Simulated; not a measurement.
The starting structures come from a database of crystals and need not be the phases stable at ambient conditions.

 Where the default PAW files enter, the runs use the earlier of the program's two default sets.

Given:

```xyz
4
Lattice="3.9302 0.0000 0.0000 -1.9651 6.5168 0.0000 1.9651 0.5926 3.3517" Properties=species:S:1:pos:R:3 pbc="T T T"
Ga     1.9651     6.4705     0.0082
Ga     0.0000     3.6019     1.6675
P      0.0000     5.9248     1.2568
As     1.9651     2.9610     2.9330
```

Space group of this cell: R3m. The cell is taken as given.

These are r2SCAN (plane waves, PAW) values and carry that method's errors.

The current runs along the normal of the first two printed vectors; no spin-orbit coupling. Scaled by the factor s: the length along the current (ions clamped). Meshes 10×10×10 and 8×6 across the current in all rows.

```json
[
 {"s": "0.97", "mean pressure (GPa)": "2.7", "slowest mid-gap decay constant κ (1/Å)": "0.097"},
 {"s": "1.00", "mean pressure (GPa)": "0.0", "slowest mid-gap decay constant κ (1/Å)": "0.089"},
 {"s": "1.03", "mean pressure (GPa)": "-2.2", "slowest mid-gap decay constant κ (1/Å)": "?"}
]
```

Problem. Take the slope of the slowest mid-gap decay constant κ against ln s from the two given rows, extrapolate to s = 1.03, and say what the run there gives.

Solution. Slope = (0.097 − 0.089) / ln 0.97 = -0.263 1/Å. The line gives 0.089 + (-0.263) × ln 1.03 = 0.081 1/Å. The run gives 0.078 1/Å, under the line by nearly half of the predicted step.
